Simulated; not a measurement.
## LaAlO3: response to strain

Start from LaAlO₃ (space group R-3c, No. 167; a = 5.412 Å, c = 13.193 Å (hexagonal axes)).

Strains are applied to the cell and any free atomic positions relax.

Level of theory: PBE (PAW; 420 eV plane waves; without spin-orbit coupling), earlier PAW set.

Computed cases, in order: isotropic strain −3.97 %; the unstrained base; isotropic strain +0.34 %; isotropic strain +1.09 %.

Q: Between which two neighbouring cases does the gap turn between direct and indirect?

A: Between isotropic strain −3.97 % (3.79 eV, direct at Γ) and the unstrained base (4.02 eV, indirect, F → Γ). The whole series: isotropic strain −3.97 %: 3.79 eV, direct at Γ; the unstrained base: 4.02 eV, indirect, F → Γ; isotropic strain +0.34 %: 4.03 eV, indirect, F → Γ; isotropic strain +1.09 %: 4.05 eV, indirect, F → Γ.

Stability against distortions was not tested.
